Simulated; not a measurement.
Starting structure for the (115) surface of silicon, 2 pairs of surface atoms bonded, P on one of 6 surface atoms, no caps (bottom of the slab: built like the top, H on every dangling bond, free).

```
CELL_PARAMETERS angstrom
      7.73575     0.00000     0.00000
      1.93394    10.04903     0.00000
      0.00000     0.00000    30.50000
ATOMIC_POSITIONS crystal
  Si 0.10077 0.00000 0.31527
  Si 0.39923 0.00000 0.31527
  Si 0.44444 0.22222 0.34115
  Si 0.94444 0.22222 0.34115
  Si 0.19336 0.62963 0.34978
  Si 0.49182 0.62963 0.34978
  Si 0.53704 0.85185 0.37567
  Si 0.03704 0.85185 0.37567
  Si 0.18519 0.25926 0.38430
  Si 0.68519 0.25926 0.38430
  Si 0.62963 0.48148 0.41018
  Si 0.12963 0.48148 0.41018
  Si 0.27778 0.88889 0.41881
  Si 0.77778 0.88889 0.41881
  Si 0.72222 0.11111 0.44470
  Si 0.22222 0.11111 0.44470
  Si 0.37037 0.51852 0.45333
  Si 0.87037 0.51852 0.45333
  Si 0.81481 0.74074 0.47921
  Si 0.31481 0.74074 0.47921
  Si 0.46296 0.14815 0.48784
  Si 0.96296 0.14815 0.48784
  Si 0.90741 0.37037 0.51373
  Si 0.40741 0.37037 0.51373
  Si 0.55556 0.77778 0.52236
  Si 0.05556 0.77778 0.52236
  Si 0.00000 0.00000 0.54824
  Si 0.50000 0.00000 0.54824
  Si 0.64815 0.40741 0.55687
  Si 0.14815 0.40741 0.55687
  Si 0.09259 0.62963 0.58276
  Si 0.59259 0.62963 0.58276
  Si 0.74074 0.03704 0.59139
  Si 0.24074 0.03704 0.59139
  Si 0.18519 0.25926 0.61727
  Si 0.68519 0.25926 0.61727
  Si 0.83333 0.66667 0.62590
  Si 0.33333 0.66667 0.62590
  Si 0.27778 0.88889 0.65179
  Si 0.77778 0.88889 0.65179
  Si 0.92593 0.29630 0.66042
  Si 0.42593 0.29630 0.66042
  P  0.26960 0.51852 0.69614
  Si 0.97114 0.51852 0.67646
  Si 0.01852 0.92593 0.69493
  Si 0.51852 0.92593 0.69493
  Si 0.36219 0.14815 0.73065
  Si 0.06373 0.14815 0.71098
  H  0.05354 0.97582 0.26935
  H  0.45856 0.97582 0.26935
  H  0.42130 0.31479 0.30341
  H  0.92130 0.31479 0.30341
  H  0.14613 0.60545 0.30386
  H  0.55115 0.60545 0.30386
```

Computed with PBE (plane waves to 420 eV, PAW).

Set-up: 54 atoms, 14.1 Å thick at the start with caps and adatoms; mesh 4x3x1; 0.025 eV smearing; dipole correction on; 8 atoms held, the rest relaxed; no symmetry held; spin-polarised, no spin-orbit, no U. Held atoms (counted from 1): 21, 22, 23, 24, 25, 26, 27, 28.

Q: Which atoms move most when this structure relaxes, how far, and what energy is gained?

A: the energy falls by 3.21 eV. In PBE it is, or lies within 0.01 eV a 1x1 cell of, the lowest of the 2 structures of its composition computed so far; subsurface sites and larger cells were not tried. Moves over a fifth of the largest (Å, atoms counted from 1):

```
atom     Δx     Δy     Δz
----  -----  -----  -----
Si46  -0.08   0.38  -0.47
Si48   0.16  -0.31  -0.41
Si47   0.12   0.04  -0.41
P43    0.18  -0.01  -0.38
Si45   0.03  -0.19   0.27
H49   -0.20  -0.11   0.20
H53   -0.20  -0.10   0.20
H50    0.15  -0.13   0.18
H54    0.13  -0.08   0.15
Si39  -0.11  -0.16   0.03
Si1   -0.06   0.04   0.15
Si5   -0.07   0.04   0.15
Si44   0.16  -0.03   0.06
Si38  -0.08  -0.13  -0.02
Si40   0.11   0.08   0.07
Si42  -0.14   0.07  -0.03
Si2    0.04   0.01   0.13
Si6    0.05   0.02   0.13
Si35   0.00  -0.07  -0.12
```

Path of the relaxation:

```csv
step,E − E_final (eV),largest force component (eV/Å)
1,3.209,1.916
2,1.171,1.189
3,0.457,0.622
4,0.133,0.399
5,0.016,0.175
6,0.003,0.054
7,0.001,0.027
8,0.000,0.013
```
